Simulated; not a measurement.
# Al3Pt2, alloy series

Base system: Al3Pt2 (space group P-3m1, No. 164; a cell from a computed database, its experimental status unchecked).

```cif
data_Al3Pt2
_chemical_formula_sum 'Al3 Pt2'
_space_group_name_H-M_alt 'P 1'
_space_group_IT_number 1
_cell_length_a 4.20424
_cell_length_b 4.20424
_cell_length_c 5.18444
_cell_angle_alpha 90.000
_cell_angle_beta 90.000
_cell_angle_gamma 120.000
loop_
_space_group_symop_operation_xyz
  'x, y, z'
loop_
_atom_site_label
_atom_site_type_symbol
_atom_site_fract_x
_atom_site_fract_y
_atom_site_fract_z
_atom_site_occupancy
Al1 Al 0.00000 0.00000 0.00000 1
Al2 Al 0.33333 0.66667 0.64663 1
Al3 Al 0.66667 0.33333 0.35337 1
Pt1 Pt 0.33333 0.66667 0.16465 1
Pt2 Pt 0.66667 0.33333 0.83535 1
```

The other end (x = 1) is Al3Pd2 (space group P-3m1, No. 164; a model cell, its experimental status unchecked): 15.78 Å³/atom, gap zero; this end may not be an ambient phase.

Pd replaces a fraction x of Pt; each row is one arrangement (x, atoms in the cell, starting space group or random), fully relaxed.

Computed with an electronic-structure code, PBEsol, PAW, cutoff 420 eV, no SOC.

Notes on the quantities. deviation of the volume from the linear: Vegard-type) interpolation.

| change | shortest interatomic distance | deviation of the volume from the linear |
|---|---|---|
| base | 2.499 Å | – |
| x(Pd) = 0.25, 10 atoms, Pm | 2.493 Å | 0.0 % |
| x(Pd) = 0.25, 10 atoms, P3m1 | ___ | 0.0 % |
| x(Pd) = 0.5, 10 atoms, C2/m | 2.498 Å | 0.0 % |
| x(Pd) = 0.5, 10 atoms, P2/m | 2.504 Å | 0.0 % |
| x(Pd) = 0.5, 5 atoms, P3m1 | 2.505 Å | +0.1 % |

Question: What belongs in the blanks?

Answer: 
- x(Pd) = 0.25, 10 atoms, P3m1, shortest interatomic distance: 2.496 Å

Each cell is one ordered arrangement of few atoms, which overstates ordering effects compared with a random alloy. No phonon test of stability was made. The final runs are not spin-polarised.
